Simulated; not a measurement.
Base system: BaTiO$_{3}$ (space group P4mm, No. 99; a = 3.973 Å, c = 4.112 Å).

All numbers come from r2SCAN (PAW; 500 eV plane waves; scalar-relativistic without spin-orbit coupling), earlier PAW set.

For the base:

```
Quantity            Value
---------------  --------
Volume per atom  12.98 Å³
```

Now apply this change: cell and atoms relaxed at a pressure of 18 GPa.

Task: Estimate the effect on the gap character.

Result: The gap changes from indirect (A to Γ) to direct at Γ.

Task: Estimate the effect on the volume per atom.

Result: The volume per atom decreases by 1.25 Å³, from 12.98 Å³ to 11.73 Å³.

Load acts through the strain it causes; cell and atoms are relaxed under it. Stability against distortions was not tested. No other phases were tried under pressure. The final runs are not spin-polarised. Between 9 GPa and 18 GPa the polar tetragonal distortion vanishes: the relaxed cell at 18 GPa is cubic (Pm-3m). k-point labels follow each cell's own Brillouin zone.
